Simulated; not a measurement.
# Input and output of a self-consistent single point for a (101) slab of ZrSe2 (cut from a parent of space group no. 164; 6 atoms in the cell) (unnamed code)

Computed with PBE (plane waves, PAW; the unnamed code).

The input file:

Unnamed-code input:
```yaml
crystal:
  lattice:
    - [3.81115000, 0.00000000, 0.00000000]
    - [1.90557500, 7.20086800, 0.00000000]
    - [0.00000000, 0.00000000, 14.62730000]
  atoms:
    - { symbol: Zr, position: [0.60761400, 0.96086500, 0.45491100] }
    - { symbol: Zr, position: [0.24510300, 0.73734300, 0.65589400] }
    - { symbol: Se, position: [0.20555600, 0.84457400, 0.34411900] }
    - { symbol: Se, position: [0.45266000, 0.29246100, 0.37588800] }
    - { symbol: Se, position: [0.78432800, 0.62015400, 0.54417800] }
    - { symbol: Se, position: [0.07813900, 0.06544300, 0.57133600] }
kpoints:
  mp_grid:
    grid: [5, 3, 1]
hamiltonian:
  xc: pbe
  pseudopotentials:
    kind: paw
scf:
  occupations:
    method: gaussian
    width: 0.136
output:
  forces: true
  eigenvalues: true
  stress: true
```

The program printed (abridged):

```
WARN basis.ecutwfc = 420 eV, the default
WARN dft: RAYON_NUM_THREADS=1 ignored (pool sized by the plan → 1); use --threads N
Pseudopotentials: kind: paw
Pseudopotential: Zr, paw, valence charge 12
Pseudopotential: Se, paw, valence charge 16
Crystal: 6 atoms, lattice volume = 401.426 Å³
Basis set: ecut = 420 eV, 7907 PW (Γ), exchange–correlation on 54×100×200 points (8 copies of the dense FFT grid, shifted against one another)
Bands: 53, of which v1, the nominal top of the filled ones, is band 44 counted from 1 (43 counted from 0)
Symmetry: 1 space group operations
Space group: P1 (ITA 1), of the structure as read, at distance tolerance 7.4e-5 Å
k-points: 8 of 15 (time reversal used)
Initial density: superposition of atomic densities (neutral atoms: chi_scale 0, normalization atom), corrected by the library's trained network
Initial wavefunctions: pseudopotential atomic-orbital guess
Eigensolver: davidson
Functional: x = pbe(κ = 0.804, μ = 0.2195149727645171), c = pbe(β = 0.06672455060314922)
SCF iter   1: F=—  HF=-30247.194934 eV  |F-HF|=—  |Δ(HF+E_count)|=         —  Δρ=1.76e-2  dr2=1.42e1  ethr=1.77e-3  ⟨swp⟩=6.1  Hψ=1442  notcnv=0
all-band conjugate gradients solve this SCF's bands
preconditioner: auto → Resta (q_TF=auto, 2.119 Å⁻¹)
SCF iter   2: F=—  HF=-30256.698544 eV  |F-HF|=—  |Δ(HF+E_count)|=    9.50e0  Δρ=8.73e-2  dr2=3.03e2  ethr=1.77e-3  ⟨swp⟩=3.4  Hψ=759  notcnv=0  defer=22  recentre
preconditioner: auto → LDOS
SCF iter   3: F=—  HF=-30246.697395 eV  |F-HF|=—  |Δ(HF+E_count)|=    1.00e1  Δρ=8.96e-3  dr2=4.29e0  ethr=1.77e-3  ⟨swp⟩=3.0  Hψ=774  notcnv=0  defer=11
SCF iter   4: F=—  HF=-30246.600718 eV  |F-HF|=—  |Δ(HF+E_count)|=   9.67e-2  Δρ=6.47e-3  dr2=8.42e-1  ethr=1.77e-3  ⟨swp⟩=1.4  Hψ=495  notcnv=0  defer=11
SCF iter   5: F=—  HF=-30246.574376 eV  |F-HF|=—  |Δ(HF+E_count)|=   2.63e-2  Δρ=2.13e-3  dr2=4.10e-2  ethr=9.56e-4  ⟨swp⟩=1.0  Hψ=409  notcnv=0  defer=11
SCF iter   6: F=—  HF=-30246.576110 eV  |F-HF|=—  |Δ(HF+E_count)|=   1.73e-3  Δρ=1.86e-3  dr2=1.66e-1  ethr=4.66e-5  ⟨swp⟩=1.6  Hψ=418  notcnv=0  defer=11
SCF iter   7: F=—  HF=-30246.572434 eV  |F-HF|=—  |Δ(HF+E_count)|=   3.68e-3  Δρ=6.51e-4  dr2=2.11e-2  ethr=4.66e-5  ⟨swp⟩=1.0  Hψ=409  notcnv=0  defer=11
SCF iter   8: F=—  HF=-30246.571891 eV  |F-HF|=—  |Δ(HF+E_count)|=   5.43e-4  Δρ=2.07e-4  dr2=6.54e-4  ethr=2.40e-5  ⟨swp⟩=1.0  Hψ=409  notcnv=0  defer=11
SCF iter   9: F=—  HF=-30246.571919 eV  |F-HF|=—  |Δ(HF+E_count)|=   2.79e-5  Δρ=1.33e-4  dr2=6.41e-4  ethr=7.44e-7  ⟨swp⟩=2.0  Hψ=438  notcnv=0  defer=11
SCF iter  10: F=—  HF=-30246.571905 eV  |F-HF|=—  |Δ(HF+E_count)|=   1.36e-5  Δρ=5.81e-5  dr2=1.13e-4  ethr=7.29e-7  ⟨swp⟩=1.0  Hψ=409  notcnv=0  defer=11
SCF iter  11: F=—  HF=-30246.571903 eV  |F-HF|=—  |Δ(HF+E_count)|=   2.15e-6  Δρ=1.94e-5  dr2=8.46e-6  ethr=1.29e-7  ⟨swp⟩=1.1  Hψ=410  notcnv=0  defer=11
SCF iter  12: F=—  HF=-30246.571557 eV  |F-HF|=—  |Δ(HF+E_count)|=   3.46e-4  Δρ=6.24e-6  dr2=4.46e-7  ethr=9.61e-9  ⟨swp⟩=2.0  Hψ=502  notcnv=0  defer=12
SCF iter  13: F=-30246.571557 eV  HF=-30246.571557 eV  |F-HF|=1.74e-8  |Δ(HF+E_count)|=   3.73e-8  Δρ=2.27e-6  dr2=5.16e-8  ethr=1.14e-10  ⟨swp⟩=12.0  Hψ=1638  notcnv=0
SCF 1 converged in 13 iterations: F = -30246.571557 eV  dr2 = 5.16e-8
SCF converged after 13 iterations
Free energy (F): -30246.571557 eV
Harris-Foulkes:  -30246.571557 eV  (|F-HF|=1.74e-8)
Internal energy: -30246.475927 eV  (E = F + TS)
E sigma→0 (E₀):  -30246.523742 eV
Entropy (-TS):   -0.095630 eV (-15.938 meV/atom)
Fermi energy:    0.714695 eV
--- Per-component energies (eV) ---
  E_band       = -2505.227640
  E_kinetic    = 1131.588403
  E_local      = -36069.014928  (includes V_loc(G=0)·N_el)
  E_nonlocal   = -2222.973499
  E_hartree    = 17353.699840
  E_xc         = -735.200624
  E_vxc        = -767.571537  (∫ρ·V_xc dr)
  E_paw        = -13552.911882  (= ΣΔE_a)
  E_vpaw       = 715.346010  (= ΣTr[D̂ρ^β])
  E_aug_tail   = -0.002324  (compensation charges beyond the density's cutoff)
  E_ewald      = 3848.339088
  E_smearing   = -0.095630  (= −TS)
  E_closure    = -0.000000  (closes the sum)
  Σ components = -30246.571557   (vs F -30246.571557, Δ=0.00e0)
--- Forces (eV/Å), atoms counted from 1 ---
  atom   1  Zr     0.64015552     0.44980176    -1.90637940
  atom   2  Zr    -0.21010482     1.08932659    -1.96817320
  atom   3  Se    -0.43136101    -0.17647698     0.21180380
  atom   4  Se     0.00605015    -0.54857789     0.42779396
  atom   5  Se     0.22221507    -0.53182379     0.98465475
  atom   6  Se    -0.22696117    -0.28224417     2.25044433
  max |Σ_I F_I| component: 1.44e-4 eV/Å
--- Stress (GPa, compression-positive) ---
       -1.021744      -0.024881      -0.008756
       -0.024881      -0.966619       1.176308
       -0.008756       1.176308      -0.672451
  P = ⅓ Tr σ = -0.8869 GPa (-8.869 kbar)
  The stress holds the Pulay correction. Without it, at fixed plane waves, as pw.x and ABINIT print it: P = -0.8924 GPa
--- Band table (eV; the first three rows and the last of 8) ---
  k-point 0: bands = ["-49.5511", "-48.3790", "-47.1470", "-47.1398", "-47.1375", "-47.1275", "-47.1230", "-46.7824", "-46.7735", "-46.7668", "-46.7583", "-46.7516", "-45.9918", "-45.9766", "-45.9394", "-45.8695", "-45.8658", "-45.8476", "-45.8403", [...]
  k-point 1: bands = ["-49.5511", "-48.3790", "-47.1470", "-47.1398", "-47.1375", "-47.1275", "-47.1230", "-46.7824", "-46.7735", "-46.7668", "-46.7583", "-46.7516", "-45.9918", "-45.9766", "-45.9394", "-45.8695", "-45.8658", "-45.8476", "-45.8403", [...]
  k-point 2: bands = ["-49.5496", "-48.3775", "-47.1467", "-47.1399", "-47.1374", "-47.1274", "-47.1230", "-46.7826", "-46.7735", "-46.7668", "-46.7578", "-46.7514", "-45.9916", "-45.9766", "-45.9395", "-45.8695", "-45.8658", "-45.8477", "-45.8403", [...]
  k-point 7: bands = ["-49.5472", "-48.3752", "-47.1463", "-47.1399", "-47.1371", "-47.1273", "-47.1231", "-46.7828", "-46.7735", "-46.7668", "-46.7568", "-46.7512", "-45.9914", "-45.9767", "-45.9395", "-45.8695", "-45.8658", "-45.8478", "-45.8403", [...]
```

The run converged in 13 iterations.

The starting cell comes from a database of computed structures (which also holds hypothetical and non-ambient phases and stackings), without a prior relaxation at this level. The slab is cut from that crystal, and its faces are unrelaxed. Its atoms were displaced at random. Spin polarisation is off, though cut faces can carry moments; the slab shows no gap. The two faces of this cut differ, and no dipole correction was used. Forces in this geometry exceed 1 eV/Å.
